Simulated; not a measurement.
HfO2 (Pbca, No. 61, 24 atoms in the cell; start mp-1858; the orthorhombic high-pressure phase, not the monoclinic ground state) was calculated with HSE06 (plane waves, PAW).

From the output:

```
WARN output.stress: scf.convergence.dr2_threshold = 2.4e-9 eV is looser than the 1.6e-9 eV advised for a printed stress (1e-10 eV for each atom of the cell …
WARN output.stress: scf.exx.energy_threshold = 1e-6 eV is looser than the 1.6e-7 eV advised for a stress under a hybrid functional (1e-8 eV for each atom of …
Crystal: 24 atoms, lattice volume = 262.884 Å³
Basis set: ecut = 460 eV, 5905 PW (Γ), exchange–correlation on 72×144×80 points (8 copies of the dense FFT grid, shifted against one another)
Bands: 183, of which v1, the nominal top of the filled ones, is band 152 counted from 1 (151 counted from 0)
Symmetry: 8 space group operations
Space group: Pbca (ITA 61), of the structure as read, at distance tolerance 6.4e-5 Å
k-points: 18 of 32
Initial density: superposition of atomic densities (chi_scale 0.1, normalization cell, long waves kept (reshape's long-wave potential 0.01 eV rms))
SCF iter   1: F=—  HF=-134903.405424 eV  |F-HF|=—  |Δ(HF+E_count)|=         —  Δρ=8.63e-2  dr2=1.50e1
SCF iter   2: F=—  HF=-134899.631270 eV  |F-HF|=—  |Δ(HF+E_count)|=    3.77e0  Δρ=3.05e-2  dr2=1.23e0
  ...
Crystal: 24 atoms, lattice volume = 262.884 Å³
  ...
--- Forces (eV/Å), atoms counted from 1 ---
  atom   1  Hf     0.06455894     0.05766949     0.03453484
  atom   2  Hf    -0.06455894    -0.05766949    -0.03453484
  atom   3  Hf    -0.06455894    -0.05766949     0.03453484
  atom   4  Hf     0.06455894     0.05766949    -0.03453484
  atom   5  Hf     0.06455894    -0.05766949    -0.03453484
  atom   6  Hf    -0.06455894     0.05766949     0.03453484
  atom   7  Hf    -0.06455894     0.05766949    -0.03453484
  atom   8  Hf     0.06455894    -0.05766949     0.03453484
  atom   9  O      0.01821390     0.04056838    -0.02351468
  atom  10  O     -0.01821390    -0.04056838     0.02351468
  atom  11  O     -0.01821390    -0.04056838    -0.02351468
  atom  12  O      0.01821390     0.04056838     0.02351468
  atom  13  O      0.01821390    -0.04056838     0.02351468
  atom  14  O     -0.01821390     0.04056838    -0.02351468
  atom  15  O     -0.01821390     0.04056838     0.02351468
  atom  16  O      0.01821390    -0.04056838    -0.02351468
  atom  17  O     -0.01239973     0.00839160     0.01961776
  atom  18  O      0.01239973    -0.00839160    -0.01961776
  atom  19  O      0.01239973    -0.00839160     0.01961776
  atom  20  O     -0.01239973     0.00839160    -0.01961776
  atom  21  O     -0.01239973    -0.00839160    -0.01961776
  atom  22  O      0.01239973     0.00839160     0.01961776
  atom  23  O      0.01239973     0.00839160    -0.01961776
  atom  24  O     -0.01239973    -0.00839160     0.01961776
--- Stress (GPa, compression-positive) ---
        2.253474       0.000000       0.000000
        0.000000       2.202376       0.000000
        0.000000       0.000000       2.074847
  P = ⅓ Tr σ = 2.1769 GPa (21.769 kbar)
```

Task: Write an input file that could have produced this run (the log leaves some choices open).

Result: One answer among several that fit: 
Input:
```yaml
crystal:
  lattice:
    - [5.046353438, 0.0, 0.0]
    - [0.0, 9.9825801815, 0.0]
    - [0.0, 0.0, 5.2184683505]
  atoms:
    - { symbol: Hf, position: [0.7542345493, 0.1152937873, 0.4642946778] }
    - { symbol: Hf, position: [0.2457654507, 0.8847062127, 0.5357053222] }
    - { symbol: Hf, position: [0.7457654507, 0.8847062127, 0.9642946778] }
    - { symbol: Hf, position: [0.2542345493, 0.1152937873, 0.0357053222] }
    - { symbol: Hf, position: [0.2542345493, 0.3847062127, 0.5357053222] }
    - { symbol: Hf, position: [0.7457654507, 0.6152937873, 0.4642946778] }
    - { symbol: Hf, position: [0.2457654507, 0.6152937873, 0.0357053222] }
    - { symbol: Hf, position: [0.7542345493, 0.3847062127, 0.9642946778] }
    - { symbol: O, position: [0.9974674432, 0.4767797541, 0.26158468] }
    - { symbol: O, position: [0.0025325568, 0.5232202459, 0.73841532] }
    - { symbol: O, position: [0.5025325568, 0.5232202459, 0.76158468] }
    - { symbol: O, position: [0.4974674432, 0.4767797541, 0.23841532] }
    - { symbol: O, position: [0.4974674432, 0.0232202459, 0.73841532] }
    - { symbol: O, position: [0.5025325568, 0.9767797541, 0.26158468] }
    - { symbol: O, position: [0.0025325568, 0.9767797541, 0.23841532] }
    - { symbol: O, position: [0.9974674432, 0.0232202459, 0.76158468] }
    - { symbol: O, position: [0.6277588217, 0.2903434944, 0.6249363002] }
    - { symbol: O, position: [0.3722411783, 0.7096565056, 0.3750636998] }
    - { symbol: O, position: [0.8722411783, 0.7096565056, 0.1249363002] }
    - { symbol: O, position: [0.1277588217, 0.2903434944, 0.8750636998] }
    - { symbol: O, position: [0.1277588217, 0.2096565056, 0.3750636998] }
    - { symbol: O, position: [0.8722411783, 0.7903434944, 0.6249363002] }
    - { symbol: O, position: [0.3722411783, 0.7903434944, 0.8750636998] }
    - { symbol: O, position: [0.6277588217, 0.2096565056, 0.1249363002] }
basis:
  ecutwfc: 460
  ecutrho_ratio: 4
  xc_grid: 2
kpoints:
  mp_grid: { grid: [4, 2, 4] }
  band_path: { path: [[0, 0, 0], [0.354167, 0.0, 0.197917]], npoints: 1 }
hamiltonian:
  xc: hse06
  dispersion: none
  pseudopotentials: { paw: { folder: ./paw }, kind: paw }
scf:
  occupations: { method: fermi_dirac, width: 0.01 }
  convergence: { dr2_threshold: 0.0000000024 }
output:
  forces: true
  stress: true
  eigenvalues: true
  write_bands: true
```

The PAW data were made under PBE.

Note: cell and atoms aren't relaxed at this level (largest force component 0.06 eV/Å, pressure 2.2 GPa).

A start named mp-… is a Materials Project structure, which need not be a measured phase.
